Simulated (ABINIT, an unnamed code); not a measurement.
An unnamed-code input for a self-consistent single point of SnO (Pmn2_1, 4 atoms in the cell) (DFT, PBEsol, plane waves, PAW files made with PBE):

Unnamed-code input:
```yaml
crystal:
  lattice:
    - [3.42579000, 0.00000000, 0.00000000]
    - [0.00000000, 5.79382400, 0.00000000]
    - [0.00000000, 0.00000000, 4.31105400]
  atoms:
    - { symbol: Sn, position: [0.00000000, 0.23191000, 0.51314000] }
    - { symbol: Sn, position: [0.50000000, 0.76809000, 0.01314000] }
    - { symbol: O, position: [0.00000000, 0.89125000, 0.73686000] }
    - { symbol: O, position: [0.50000000, 0.10875000, 0.23686000] }
basis:
  ecutwfc: 420.0
kpoints:
  mp_grid: { grid: [8, 5, 6] }
hamiltonian:
  xc: pbesol
  pseudopotentials: { paw: { folder: ./paw }, kind: paw }
scf:
  occupations: { method: fermi_dirac, width: 0.05 }
output:
  forces: true
  eigenvalues: true
  stress: true
```

**Question.** Give the ABINIT input for the same structure, mesh, smearing and functional.

**Answer.** One input that does it (others would too):

```
# SnO, PseudoDojo nc-sr-04 PBEsol standard
pp_dirpath "./"
pseudos "Sn.upf, O.upf"
acell 3.4257900000 5.7938240000 4.3110540000 Angstrom
rprim
         1.0000000000    0.0000000000    0.0000000000
         0.0000000000    1.0000000000    0.0000000000
         0.0000000000    0.0000000000    1.0000000000
natom 4
ntypat 2
znucl 50 8
typat 1 1 2 2
xcart
         0.0000000000    2.5391224266    4.1804034716
         3.2369024302    8.4096181477    0.1070477874
         0.0000000000    9.7580650368    6.0029857390
         3.2369024302    1.1906755375    1.9296300547
ecut 84 Ry
occopt 3
tsmear 0.00183747
nband 27
kptopt 1
ngkpt 8 5 6
nshiftk 1
shiftk 0 0 0
nstep 80
toldfe 1.0e-09
prtwf 0
prtden 0
```

Basis settings and potentials, where a program has them, do not carry over. This input uses DFT, PBEsol, plane waves, norm-conserving pseudopotentials (PseudoDojo nc-sr-04 PBEsol standard).

The starting cell comes from a database of computed structures (which also holds hypothetical and non-ambient phases and stackings), without a prior relaxation at this level. Its lattice was rescaled by a random factor within 2.5 % of one.
